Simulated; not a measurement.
# Al: response to strain

Take Al in the fcc (Cu type) structure (space group Fm-3m, No. 225; relaxed with 0.1 eV smearing) as the base.

```
Al
1.0
    0.00000     2.02062     2.02062
    2.02062     0.00000     2.02062
    2.02062     2.02062     0.00000
Al
1
Direct
  0.00000   0.00000   0.00000
```

Cartesian axes are those of the cell as printed.

Strains are applied to the cell and any free atomic positions relax; under biaxial strain the out-of-plane vector relaxes too.

All numbers come from PBE (PAW; 420 eV plane waves; scalar-relativistic without spin-orbit coupling).

| biaxial strain, plane normal [111], relaxed out of plane (%) | out-of-plane strain (%) |
|---|---|
| 0 | 0.00 |
| 0.42 | -0.43 |
| 0.83 | -0.85 |
| 1.25 | -1.26 |
| 1.67 | ? |
| 2.08 | -1.99 |
| 2.5 | -2.33 |

Q: Fit ε⊥ = −νε + γε² (strains in %) to the rows shown and predict the withheld row.

A: Least squares on the printed values gives ν = 1.07 (the biaxial Poisson response) and γ = 0.056 (largest residual 0.01 %); this predicts -1.64 %, and the run gives -1.64 %, in agreement.

Stability against distortions was not tested.
